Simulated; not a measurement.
We consider cubic perovskite TlCdF3, described by BLYP (plane waves, PAW).

Run with plane-wave cutoff 520 eV, 8×8×8 k mesh, Fermi–Dirac smearing 0.01 eV, scalar-relativistic PAW data made under PBE.

Results at a series of volumes:

```csv
V (Å³/atom),E − E_lowest (meV/atom),P (GPa)
17.585,12.76,3.84
17.959,5.48,2.42
18.333,1.34,1.15
18.707,0.00,0.02
19.081,1.14,-0.98
19.455,4.47,-1.86
19.829,9.77,-2.65
```

Estimate the bulk modulus from the pressures at 18.333 and 19.081 Å³/atom, and compare it with a fit to all energies.

B = −V dP/dV. Between V = 18.333 and 19.081 Å³/atom, dP/dV = (-0.98 − (1.15))/(19.081 − 18.333) = -2.85 GPa per Å³/atom; at the midpoint 18.707 Å³/atom this gives B ≈ 53.3 GPa. The third-order Birch–Murnaghan fit gives V0 = 18.715 Å³/atom, B0 = 52.9 GPa, B′ = 4.9, which lies within 1 % of that estimate.

Note: the volume lies 10 % above that of the published cell.

Spin–orbit coupling is not included; it can shift volumes and moduli of such heavy elements.

The computed numbers hold no vibrational or temperature effects.

The program is a code for electronic structure.
